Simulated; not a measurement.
Consider WC (space group P-6m2, No. 187).

```
CELL_PARAMETERS angstrom
      2.89847     0.00000     0.00000
     -1.44923     2.51015     0.00000
      0.00000     0.00000     2.82773
ATOMIC_POSITIONS crystal
  W  0.00000 0.00000 0.00000
  C  0.66667 0.33333 0.50000
```

The other end (x = 1) is PbW (space group P-6m2, No. 187; a hypothetical phase, not in the database extracts checked): 19.49 Å³/atom, gap zero; this end may not be an ambient phase.

Level of theory: DFT with PBEsol, PAW potentials and a 420 eV plane-wave cutoff, scalar-relativistic without spin-orbit coupling.

Modification: Pb replaces 75.0 % of the C, ordered in a cell of 8 atoms (starting symmetry Imm2) and fully relaxed.

Tabulated Pauling electronegativity and covalent radius: C 2.55, 0.76 Å; Pb 2.33, 1.46 Å.

Starting cell:

```
Pb3W4C
1.0
   -3.43932     0.00000     0.00000
    0.00000    -5.95708     0.00000
    1.71966     2.97854     6.71076
W Pb C
4 3 1
Direct
  0.00000   0.00000   0.00000
  0.50000   0.50000   0.00000
  0.75000   0.75000   0.50000
  0.25000   0.25000   0.50000
  0.62500   0.95833   0.25000
  0.12500   0.45833   0.25000
  0.37500   0.70833   0.75000
  0.87500   0.20833   0.75000
```

Task: Estimate the effect on the mixing energy and deviation of the volume from the linear.

Result: The mixing energy amounts to -0.08 eV/atom (to 0.01 eV only: unlike meshes or grids) (against an end that may be hypothetical); the deviation of the volume from the linear (Vegard-type) interpolation amounts to +9.4 %.

Each cell is one ordered arrangement of few atoms, which overstates ordering effects compared with a random alloy. Stability against distortions was not tested. All final runs are without spin polarisation. PbW changed shape or symmetry markedly on relaxing and may have left the parent's structure type. PbW has a high density of states at the Fermi level and may be magnetic at this level. Under x(Pb) = 0.75, 8 atoms, Imm2 the cell changed shape so far that it is another structure.
